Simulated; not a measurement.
## How the band gap of CaMoO4 (I4₁/a, No. 88) moves with the method

No measured value is used here.

| level (code) | value (eV) | cell (Å³/atom) |
|---|---|---|
| LDA | 3.41 | 12.99 |
| PBEsol | 3.44 | 12.99 |
| r²SCAN | 3.85 | 12.99 |
| r²SCAN+SOC | 3.84 | 12.99 |
| r²SCAN-D4 | 3.80 | 12.81 |
| r²SCAN+rVV10 | 3.78 | 12.75 |

Computed values are for a static lattice. With LDA, PBEsol, r²SCAN and r²SCAN+SOC the gap is direct, at Γ. Levels without +SOC have no spin–orbit coupling; where heavier elements are present it shifts gaps, mostly down, and can invert bands.  r²SCAN-D4: the gap is read on the k mesh or supercell of the run alone and can be too large; in its relaxed structure a distance lies near a switch of the dispersion term, which can move the cell. Values are at the measured cell; r²SCAN-D4 at the level's own equilibrium cell; r²SCAN+rVV10 at the level's own relaxed cell. Cutoffs differ between the levels. The program's density-functional and Hartree–Fock values are scalar-relativistic unless marked +SOC, with PAW data made under PBE.

The program is an electronic-structure code.
